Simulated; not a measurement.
## Hf: response to strain

Base system: Hf in the hcp (Mg type) structure (space group P6_3/mmc, No. 194; a = 3.117 Å, c = 4.950 Å; relaxed with 0.1 eV smearing). Axes: x lies along a and z along c of the hexagonal cell.

Strains are applied to the cell and any free atomic positions relax.

Computed with LDA/PAW, spin-orbit coupling left out.

Candidates:
(a) uniaxial strain ε_xx = −1.50 %
(b) uniaxial strain ε_xx = +3.00 %
(c) uniaxial strain ε_xx = +0.50 %
(d) uniaxial strain ε_xx = +1.00 %

Notes on the quantities. energy relative to the base: free energy F.

Question: Order them by energy relative to the base, lowest first.

Answer: (c) uniaxial strain ε_xx = +0.50 % (+0.3 meV/atom), (d) uniaxial strain ε_xx = +1.00 % (+1.2 meV/atom), (a) uniaxial strain ε_xx = −1.50 % (+2.8 meV/atom), (b) uniaxial strain ε_xx = +3.00 % (+10 meV/atom)

No phonon test of stability was made. All final runs are without spin polarisation.
